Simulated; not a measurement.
# Bi₂Te₃ in the Bi2Te3 type structure (space group R-3m, No. 166)

```
CELL_PARAMETERS angstrom
      2.15758     1.24568     9.87305
     -2.15758     1.24568     9.87305
      0.00000    -2.49136     9.87305
ATOMIC_POSITIONS crystal
  Bi 0.40072 0.40072 0.40072
  Bi 0.59928 0.59928 0.59928
  Te 0.00000 0.00000 0.00000
  Te 0.20740 0.20740 0.20740
  Te 0.79260 0.79260 0.79260
```

The values are results of PBEsol-D3(BJ), PAW, 420 eV (no spin-orbit coupling), not measurements. Settings: 9×9×9 k-points, 0.05 eV Fermi–Dirac smearing.

The volume per atom comes out as 31.84 Å³. The density is 8.35 g/cm³ and the band gap is 0.18 eV, direct at Γ. The total energy comes out as -9038.386 eV/atom (σ→0; compares only within this code and set-up).

With Bi and Te present, leaving out spin-orbit coupling can change the band edges. Whether these cells are dynamically stable was not tested. Bi2Te3 really is a narrow-gap semiconductor, but spin-orbit coupling inverts its bands at Γ, so the direct gap at Γ found here does not describe the real band edges.
